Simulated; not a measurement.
**Point defects in ZnSiP2**

The reference is a 16-atom supercell of ZnSiP₂ in the chalcopyrite structure (space group I-42d, No. 122; a = 5.419 Å, c = 10.539 Å) at its relaxed geometry.

One neutral defect a cell, atoms relaxed at fixed cell.

The values are results of plane-wave PAW DFT at the PBE level (unnamed code 420 eV), scalar-relativistic without spin-orbit coupling, not measurements.

| change | largest displacement of a host atom from its site in the perfect cell | pressure |
|---|---|---|
| perfect supercell | – | 0.0 GPa |
| Sn on a Si site | 0.22 Å | 4.1 GPa |
| P vacancy, symmetric start | 0.37 Å | -0.8 GPa |
| Al on a P site | 0.26 Å | 2.7 GPa |
| P on a Zn site (antisite), symmetric start | 0.06 Å | 0.5 GPa |

The magnetic state is the one reached from the starting moments; the real material's order can differ, and small cells can't hold many antiferromagnetic ones. In so small a cell the defect repeats every few ångströms: this is an ordered compound, not a dilute defect. The mesh was chosen for an insulator and is coarse for the gapless case. Defects with a symmetric start kept the site's symmetry and may sit on a saddle; the others started slightly shaken. Seeded moments were not kept for Sn on a Si site, P vacancy, Al on a P site and P on a Zn site (antisite).
